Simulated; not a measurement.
Take MoSi2 (space group I4/mmm, No. 139; a = 3.2169 Å, c = 7.8730 Å) as the base. Axes: x, y, z lie along a, b, c of the conventional cell.

All numbers come from PBE, no spin-orbit coupling.

For the base:

```
Item                            Result
-----------------------------  -------
Shortest interatomic distance  2.596 Å
Pressure                       0.0 GPa
```

Modification: a pure shear with ε_xz = ε_zx = 0.0044; the atoms relax in the strained cell.

Problem. Estimate the effect on the energy relative to the base.

Solution. The energy increases by 0.6 meV/atom.

Problem. What happens to the shortest interatomic distance?

Solution. The shortest interatomic distance is still 2.596 Å.

Problem. What does the calculation give for the pressure after the change?

Solution. The pressure (mean of the normal stresses, compression positive) stays 0.0 GPa.

Without a gap, meshes like the base's 20×20×20 leave anisotropic stresses uncertain by several tenths of a GPa, and small strain energies with them. Stability against distortions was not tested. The final runs are not spin-polarised.
